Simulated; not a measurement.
Start of a relaxation of zinc-blende ZnS (0 0 1) on anatase TiO2 (0 0 1) (film strained to the substrate, started from cuts of the bulks and a machine-learned relaxation; slabs Ti8O16 and S5Zn6, which can lie off the formulas), prepared with a machine-learned potential:

```yaml
crystal:
  lattice:
    - [3.79876, 0.00000, 0.00206]
    - [0.00000, 3.79876, -0.02230]
    - [-0.93040, 0.42483, 35.44664]
  atoms:
    - { symbol: Ti, position: [0.56930, 0.94680, 0.03995] }
    - { symbol: Ti, position: [0.06352, 0.95710, 0.24461] }
    - { symbol: O, position: [0.56699, 0.95573, 0.25645] }
    - { symbol: O, position: [0.57864, 0.43949, 0.04896] }
    - { symbol: O, position: [0.07493, 0.92515, 0.02202] }
    - { symbol: O, position: [0.53561, 0.94168, 0.09379] }
    - { symbol: Ti, position: [0.05201, 0.46108, 0.17613] }
    - { symbol: Ti, position: [0.54033, 0.44276, 0.10754] }
    - { symbol: O, position: [0.04183, 0.44372, 0.11856] }
    - { symbol: O, position: [0.05404, 0.95944, 0.18765] }
    - { symbol: O, position: [0.55089, 0.46053, 0.16308] }
    - { symbol: O, position: [0.06133, 0.45707, 0.23227] }
    - { symbol: Ti, position: [0.58041, 0.94606, 0.31291] }
    - { symbol: Ti, position: [0.15566, 0.91175, 0.51701] }
    - { symbol: O, position: [0.66375, 0.92386, 0.53489] }
    - { symbol: O, position: [0.58420, 0.44487, 0.32527] }
    - { symbol: O, position: [0.07786, 0.94752, 0.30109] }
    - { symbol: O, position: [0.60021, 0.94148, 0.36987] }
    - { symbol: Ti, position: [0.12108, 0.42690, 0.44967] }
    - { symbol: Ti, position: [0.60330, 0.43974, 0.38129] }
    - { symbol: O, position: [0.10732, 0.43891, 0.39422] }
    - { symbol: O, position: [0.12469, 0.92508, 0.46326] }
    - { symbol: O, position: [0.61883, 0.42765, 0.43901] }
    - { symbol: O, position: [0.15708, 0.42239, 0.50827] }
    - { symbol: S, position: [0.20991, 0.14267, 0.62188] }
    - { symbol: S, position: [0.26062, 0.13936, 0.77974] }
    - { symbol: S, position: [0.73700, 0.63690, 0.70076] }
    - { symbol: S, position: [0.27228, 0.17872, 0.93724] }
    - { symbol: S, position: [0.77249, 0.65657, 0.85859] }
    - { symbol: Zn, position: [0.22696, 0.64083, 0.66322] }
    - { symbol: Zn, position: [0.70212, 0.12318, 0.58599] }
    - { symbol: Zn, position: [0.26805, 0.63945, 0.81874] }
    - { symbol: Zn, position: [0.75094, 0.13543, 0.74088] }
    - { symbol: Zn, position: [0.17693, 0.66577, 0.97430] }
    - { symbol: Zn, position: [0.77198, 0.16003, 0.89674] }
```

All values below come from PBE (plane waves to 420 eV, PAW). No spin–orbit coupling; the runs are not spin-polarised. Its k-point mesh 6×6×1, Fermi–Dirac width 0.05 eV.

Held fixed: cell quantities a, b, gamma; free forces relaxed under 0.04 eV/Å.

Question: What does it relax into, and how much energy is released?

Answer: The energy falls by 0.969 eV, and the end has space group P1.

```yaml
crystal:
  lattice:
    - [3.79845, 0.00033, 0.04861]
    - [0.00007, 3.79869, -0.03222]
    - [-0.49560, 0.32887, 34.86999]
  atoms:
    - { symbol: Ti, position: [0.63516, 0.85297, 0.04033] }
    - { symbol: Ti, position: [0.13518, 0.85174, 0.24667] }
    - { symbol: O, position: [0.63518, 0.85181, 0.25919] }
    - { symbol: O, position: [0.63495, 0.35187, 0.04921] }
    - { symbol: O, position: [0.13463, 0.85198, 0.02316] }
    - { symbol: O, position: [0.63438, 0.85175, 0.09558] }
    - { symbol: Ti, position: [0.13545, 0.35267, 0.17761] }
    - { symbol: Ti, position: [0.63434, 0.35171, 0.10853] }
    - { symbol: O, position: [0.13463, 0.35175, 0.11962] }
    - { symbol: O, position: [0.13536, 0.85232, 0.18949] }
    - { symbol: O, position: [0.63514, 0.35243, 0.16518] }
    - { symbol: O, position: [0.13488, 0.35200, 0.23486] }
    - { symbol: Ti, position: [0.63564, 0.85158, 0.31572] }
    - { symbol: Ti, position: [0.13520, 0.84755, 0.52273] }
    - { symbol: O, position: [0.63526, 0.84714, 0.54583] }
    - { symbol: O, position: [0.63598, 0.35157, 0.32892] }
    - { symbol: O, position: [0.13569, 0.85197, 0.30463] }
    - { symbol: O, position: [0.63546, 0.85111, 0.37457] }
    - { symbol: Ti, position: [0.13611, 0.34832, 0.45302] }
    - { symbol: Ti, position: [0.63561, 0.35151, 0.38455] }
    - { symbol: O, position: [0.13570, 0.35095, 0.39874] }
    - { symbol: O, position: [0.13662, 0.84826, 0.46949] }
    - { symbol: O, position: [0.63621, 0.34873, 0.44514] }
    - { symbol: O, position: [0.13536, 0.34758, 0.51952] }
    - { symbol: S, position: [0.13493, 0.34559, 0.61338] }
    - { symbol: S, position: [0.13488, 0.34377, 0.77225] }
    - { symbol: S, position: [0.63477, 0.84455, 0.69285] }
    - { symbol: S, position: [0.13558, 0.34281, 0.93156] }
    - { symbol: S, position: [0.63516, 0.84343, 0.85174] }
    - { symbol: Zn, position: [0.13438, 0.84513, 0.65352] }
    - { symbol: Zn, position: [0.63467, 0.34683, 0.57309] }
    - { symbol: Zn, position: [0.13473, 0.84338, 0.81208] }
    - { symbol: Zn, position: [0.63446, 0.34415, 0.73278] }
    - { symbol: Zn, position: [0.13629, 0.84166, 0.96882] }
    - { symbol: Zn, position: [0.63515, 0.34313, 0.89149] }
```
